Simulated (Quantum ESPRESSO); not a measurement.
**Quantum ESPRESSO run on a (111) slab of Hf (cut from a parent of space group no. 194; 10 atoms in the cell): self-consistent single point**

Method: PBEsol, SSSP 1.1.2 efficiency (PBE) pseudopotentials (plane waves; Quantum ESPRESSO 7.5).

This input was run:

```fortran
&control
  calculation = 'scf'
  prefix = 'pwscf'
  outdir = './out'
  pseudo_dir = './'
  tprnfor = .true.
  tstress = .true.
/
&system
  ibrav = 0
  nat = 10
  ntyp = 1
  ecutwfc = 60
  occupations = 'smearing'
  smearing = 'marzari-vanderbilt'
  degauss = 0.0147
  input_dft = 'pbesol'
/
&electrons
  conv_thr = 1.0d-10
  mixing_beta = 0.3
  mixing_mode = 'local-TF'
/
ATOMIC_SPECIES
Hf   178.4900  Hf-sp.oncvpsp.upf
CELL_PARAMETERS angstrom
   5.61230400     0.00000000     0.00000000
   2.80615200     5.37089900     0.00000000
   0.00000000     0.00000000    20.84830000
ATOMIC_POSITIONS crystal
Hf    0.88660400    0.06012400    0.37226100
Hf    0.78052300    0.60562100    0.33575900
Hf    0.43210100    0.96913200    0.44525500
Hf    0.32601900    0.51462800    0.40875800
Hf    0.97759700    0.87813900    0.51824800
Hf    0.87151600    0.42363500    0.48175200
Hf    0.52309400    0.78714600    0.59124700
Hf    0.41701200    0.33264200    0.55475000
Hf    0.06859000    0.69615300    0.66424100
Hf    0.96250900    0.24165000    0.62774400
K_POINTS automatic
5 4 1  0 0 0
```

Log, with long lists cut:

```
     G-vector sticks info
     --------------------
     sticks:   dense  smooth     PW     G-vecs:    dense   smooth      PW
     Sum        2057    2057    579               266239   266239   40013

     bravais-lattice index     =            0
     lattice parameter (alat)  =      10.6057  a.u.
     unit-cell volume          =    4240.8745 (a.u.)^3
     number of atoms/cell      =           10
     number of atomic types    =            1
     number of electrons       =       120.00
     number of Kohn-Sham states=           72
     kinetic-energy cutoff     =      60.0000  Ry
     charge density cutoff     =     240.0000  Ry
     scf convergence threshold =      1.0E-10
     mixing beta               =       0.3000
     number of iterations used =            8  local-TF  mixing
     Exchange-correlation= PBESOL
                           (   1   4  10   8   0   0   0)

     crystal axes: (cart. coord. in units of alat)
               a(1) = (   1.000000   0.000000   0.000000 )
               a(2) = (   0.500000   0.956986   0.000000 )
               a(3) = (   0.000000   0.000000   3.714749 )

     reciprocal axes: (cart. coord. in units 2 pi/alat)
               b(1) = (  1.000000 -0.522473  0.000000 )
               b(2) = (  0.000000  1.044947  0.000000 )
               b(3) = (  0.000000  0.000000  0.269197 )

     ./Hf-sp.oncvpsp.upf
     Pseudo is Norm-conserving + core correction, Zval = 12.0
     Using radial grid of 1656 points,  8 beta functions with:

     atomic species   valence    mass     pseudopotential
     Hf               12.00   178.49000     Hf( 1.00)

     No symmetry found

   Cartesian axes

     site n.     atom                  positions (alat units)
         1        Hf     tau(   1) = (   0.9166660   0.0575379   1.3828561  )
         2        Hf     tau(   2) = (   1.0833335   0.5795711   1.2472604  )
         3        Hf     tau(   3) = (   0.9166670   0.9274462   1.6540105  )
         4        Hf     tau(   4) = (   0.5833330   0.4924920   1.5184333  )
         5        Hf     tau(   5) = (   1.4166665   0.8403671   1.9251612  )
         6        Hf     tau(   6) = (   1.0833335   0.4054130   1.7895877  )
         7        Hf     tau(   7) = (   0.9166670   0.7532881   2.1963341  )
         8        Hf     tau(   8) = (   0.5833330   0.3183339   2.0607569  )
         9        Hf     tau(   9) = (   0.4166665   0.6662090   2.4674885  )
        10        Hf     tau(  10) = (   1.0833340   0.2312558   2.3319113  )

     number of k points=    19  Marzari-Vanderbilt smearing, width (Ry)=  0.0147
                       cart. coord. in units 2pi/alat
        k(    1) = (   0.0000000   0.0000000   0.0000000), wk =   0.1000000
        k(    2) = (   0.0000000   0.2612367   0.0000000), wk =   0.2000000
        k(    3) = (   0.0000000  -0.5224734   0.0000000), wk =   0.1000000
   [... 16 lines left out ...]

     Dense  grid:   266239 G-vectors     FFT dimensions: (  54,  60, 200)

     Initial potential from superposition of free atoms

     starting charge     119.9815, renormalised to     120.0000

     negative rho (up, down):  5.808E-05 0.000E+00

     Self-consistent Calculation

     iteration #  1     ecut=    60.00 Ry     beta= 0.30
     Davidson diagonalization with overlap
     ethr =  1.00E-02,  avg # of iterations =  2.2

     total energy              =   -1125.36103177 Ry
     estimated scf accuracy    <       5.07044224 Ry

     iteration #  2     ecut=    60.00 Ry     beta= 0.30
     Davidson diagonalization with overlap
     ethr =  4.23E-03,  avg # of iterations =  1.0

     total energy              =   -1124.91809154 Ry
     estimated scf accuracy    <       2.87040192 Ry

     iteration #  3     ecut=    60.00 Ry     beta= 0.30
     Davidson diagonalization with overlap
     ethr =  2.39E-03,  avg # of iterations =  3.7

     total energy              =   -1125.14012878 Ry
     estimated scf accuracy    <       0.30139256 Ry

   [... 21 blocks of this kind left out ...]

     iteration # 25     ecut=    60.00 Ry     beta= 0.30
     Davidson diagonalization with overlap
     ethr =  2.94E-12,  avg # of iterations =  5.5

     total energy              =   -1125.16020959 Ry
     estimated scf accuracy    <          6.5E-10 Ry

     iteration # 26     ecut=    60.00 Ry     beta= 0.30
     Davidson diagonalization with overlap
     ethr =  5.43E-13,  avg # of iterations =  3.1

     End of self-consistent calculation

          k = 0.0000 0.0000 0.0000 ( 33181 PWs)   bands (ev):

   -59.5177 -59.5175 -59.1029 -59.1027 -58.7934 -58.7906 -58.6730 -58.6560
   -58.6301 -58.6186 -28.2989 -28.2985 -28.1902 -28.1880 -28.1160 -28.1094
   -27.9082 -27.9074 -27.8322 -27.8232 -27.7258 -27.6751 -27.6562 -27.6070
   -27.5672 -27.5320 -27.5196 -27.4807 -27.3661 -27.3548 -27.3214 -27.2688
   -27.2675 -27.2335 -27.2221 -27.2078 -27.1886 -27.1753 -27.0979 -27.0735
    -3.4728  -1.8662  -0.1319   0.0803   0.4059   0.4546   1.2660   1.3617
     1.4590   1.6327   1.7442   1.8674   2.2530   2.2802   2.3129   2.4906
     2.6435   2.7357   2.8647   3.0623   3.1087   3.3672   3.4153   3.7587
     3.8015   3.8099   4.0139   4.1669   4.2875   4.4633   4.4709   4.4815

          k = 0.0000 0.2612 0.0000 ( 33243 PWs)   bands (ev):

   -59.5176 -59.5174 -59.1029 -59.1027 -58.7928 -58.7906 -58.6710 -58.6569
   -58.6294 -58.6215 -28.3030 -28.3019 -28.1826 -28.1807 -28.0843 -28.0805
   -27.9152 -27.8985 -27.8040 -27.7871 -27.7053 -27.6703 -27.6509 -27.6069
   -27.5815 -27.5161 -27.4973 -27.4558 -27.4123 -27.3664 -27.3471 -27.3119
   -27.2888 -27.2535 -27.2275 -27.1946 -27.1938 -27.1584 -27.1455 -27.1103
    -3.0012  -1.4557  -0.3972   0.0561   0.3333   0.6826   0.9998   1.2696
     1.4541   1.5820   1.7788   1.8744   1.9285   2.1901   2.3585   2.3702
     2.5834   2.7141   2.8079   3.0003   3.1520   3.2666   3.5076   3.5267
     3.6704   3.7854   3.9175   3.9470   4.0035   4.1468   4.1979   4.3694

   [... 17 blocks of this kind left out ...]

     the Fermi energy is     3.0528 ev

!    total energy              =   -1125.16020959 Ry
     estimated scf accuracy    <          6.0E-11 Ry
     smearing contrib. (-TS)   =       0.00020753 Ry
     internal energy E=F+TS    =   -1125.16041711 Ry

     The total energy is F=E-TS. E is the sum of the following terms:
     one-electron contribution =   -4649.48418813 Ry
     hartree contribution      =    2312.38797406 Ry
     xc contribution           =    -281.06780231 Ry
     ewald contribution        =    1493.00359927 Ry

     convergence has been achieved in  26 iterations

     Forces acting on atoms (cartesian axes, Ry/au):

     atom    1 type  1   force =     0.01754435   -0.01698285    0.03131732
     atom    2 type  1   force =    -0.01892664    0.01018485    0.06320843
     atom    3 type  1   force =    -0.00551018   -0.00154236   -0.00894834
     atom    4 type  1   force =     0.01333425    0.00186897   -0.00081310
     atom    5 type  1   force =     0.00773291   -0.00100588    0.01680146
     atom    6 type  1   force =    -0.00773285    0.00101155   -0.01678428
     atom    7 type  1   force =    -0.01333602   -0.00187392    0.00080032
     atom    8 type  1   force =     0.00550929    0.00154121    0.00893990
     atom    9 type  1   force =     0.01892788   -0.01018565   -0.06319286
     atom   10 type  1   force =    -0.01754300    0.01698409   -0.03132885

     Total force =     0.115509     Total SCF correction =     0.000024

          total   stress  (Ry/bohr**3)                   (kbar)     P=      -41.92
  -0.00032790  -0.00001192   0.00000174          -48.24       -1.75        0.26
  -0.00001192  -0.00027572   0.00000728           -1.75      -40.56        1.07
   0.00000174   0.00000728  -0.00025118            0.26        1.07      -36.95

   JOB DONE.
```

The run converged in 26 iterations.

The starting cell comes from a database of computed structures (which also holds hypothetical and non-ambient phases and stackings), without a prior relaxation at this level. The slab is cut from that crystal, and its faces are unrelaxed. Its lattice was rescaled in the plane by a random factor within 2.5 % of one. Forces in this geometry exceed 1 eV/Å.

Cost on one core of a shared machine: roughly 30 min.
